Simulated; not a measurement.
Start of a relaxation of wurtzite BeO strained to zinc-blende BAs (strained as in a stack):

```yaml
crystal:
  lattice:
    - [2.57078, 0.00000, 0.00000]
    - [-1.28539, 2.22636, 0.00000]
    - [0.00000, 0.00000, 4.51903]
  atoms:
    - { symbol: Be, position: [0.66667, 0.33333, 0.49911] }
    - { symbol: Be, position: [0.33333, 0.66667, 0.99911] }
    - { symbol: O, position: [0.66667, 0.33333, 0.87689] }
    - { symbol: O, position: [0.33333, 0.66667, 0.37689] }
```

Method: PBE (plane waves to 420 eV, PAW). No spin–orbit coupling. Its k-point mesh 12×12×6, Fermi–Dirac width 0.01 eV.

Held fixed: cell quantities a, b, gamma; free forces relaxed under 0.02 eV/Å.

Question: What does it relax into, and how much energy is released?

Answer: The energy falls by 0.017 eV, and the end has space group P6_3mc, which the start had and the run cannot lower.

```yaml
crystal:
  lattice:
    - [2.57078, 0.00000, 0.00000]
    - [-1.28539, 2.22636, 0.00000]
    - [0.00000, 0.00000, 4.48194]
  atoms:
    - { symbol: Be, position: [0.66667, 0.33333, 0.50316] }
    - { symbol: Be, position: [0.33333, 0.66667, 0.00316] }
    - { symbol: O, position: [0.66667, 0.33333, 0.87284] }
    - { symbol: O, position: [0.33333, 0.66667, 0.37284] }
```
